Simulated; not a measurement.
metastable TaN (P-6m2): the defect N on the Ta site

Computed with PBE, PAW (plane waves to 420 eV). Set-up: 96-site cell; 4×4×3 shifted k-points; start: the Ta site; no spin–orbit coupling; finite-size errors of tenths of an eV; the relaxation kept only the mm2 symmetry that the Ta site has in this orthorhombic cell, lower than its threefold symmetry in the crystal, so the N atom could move off the site; flagged in the runs: a host that isn't quite at rest in this cell.

Neighbours after relaxation, in Å: of the N atom: Ta 2.06, Ta 2.06, N 2.28, N 2.28, N 2.28, N 2.28.

Formation energies E_f are those of the neutral cell. Chemical conditions: N-richest allowed (Δμ(N) = -0.76 eV, Δμ(Ta) = -1.51 eV, bounded by Ta3N5 (Cmcm); only phases computed here count, gases as isolated molecules at 0 K); Ta-richest allowed (Δμ(N) = -1.79 eV, Δμ(Ta) = -0.47 eV, bounded by Ta2N (P-31m); only phases computed here count, gases as isolated molecules at 0 K). Reference phases: N: N2 molecule in a box, Ta: bcc Ta.

```tsv
charge	moment (μB)	largest move off a lattice site (Å)	E_f, N-richest allowed (eV)	E_f, Ta-richest allowed (eV)
0	not spin-polarised	1.03	6.37	8.44
```

Flagged in the runs: a host that isn't quite at rest in this cell.

All states together cost about 120 core-minutes (a rough figure).
